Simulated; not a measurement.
## Response to strain in Ag2O

The parent structure is Ag2O (space group Pn-3m, No. 224; a = 4.707 Å). Axes: x, y, z lie along the cube axes.

Strains are applied to the cell and any free atomic positions relax.

Level of theory: PBEsol, PAW, 420 eV (scalar-relativistic without spin-orbit coupling).

| change | largest internal atomic displacement | volume per atom |
|---|---|---|
| base | – | 17.38 Å³ |
| tensor shear ε_xy = +2.00 % | 0.044 Å | 17.37 Å³ |
| tensor shear ε_xy = +1.00 % | 0.022 Å | 17.38 Å³ |
| tensor shear ε_xy = +1.67 % | 0.037 Å | 17.37 Å³ |
| tensor shear ε_xy = +0.33 % | – | 17.38 Å³ |
| tensor shear ε_xy = +0.67 % | 0.015 Å | 17.38 Å³ |
| tensor shear ε_xy = +1.33 % | 0.030 Å | 17.38 Å³ |

Whether these cells are dynamically stable was not tested. No Hubbard U is applied, and correlation can decide whether such a compound is a metal. The final runs are not spin-polarised.
